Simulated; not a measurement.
System: interstitial Cu in wurtzite BeO (charge state +1). Calculation: PBE, PAW (plane waves to 420 eV).

Settings: 72 host sites, the relaxed PBE lattice, the Γ point alone, smearing 0.01 eV, spin-restricted, no image-charge correction. No zero-point or tunnelling terms. The charge state is imposed; whether it is stable for some Fermi level was not computed. Sites that were not tried may lie lower.

Barriers: single points on a 2×2×2 k-point mesh shifted by half a step along c at the bands' geometries.

The step: several atoms move together, Cu the farthest; the atom moves 1.23 Å along (0.00, 0.45, 0.00) of the unit cell; the moving atom starts with neighbours Be at 1.96, 2 Be at 2.20, 2 Be at 2.25; O at 1.80, 2 O at 1.99, 2 O at 2.25 Å and ends with Be at 1.96, 2 Be at 2.20, 2 Be at 2.25; O at 1.80, 2 O at 1.99, 2 O at 2.25 Å.

### Question
What is the computed migration barrier of this step (PBE, PAW)?

### Answer
0.44 eV, the same both ways. At the saddle the moving atom has neighbours Be at 2.07, Be at 2.09, Be at 2.14, Be at 2.27, Be at 2.41; O at 1.89, O at 1.90, O at 1.98, O at 2.26, O at 2.29, O at 2.42 Å. The check of the saddle point's order was inconclusive.
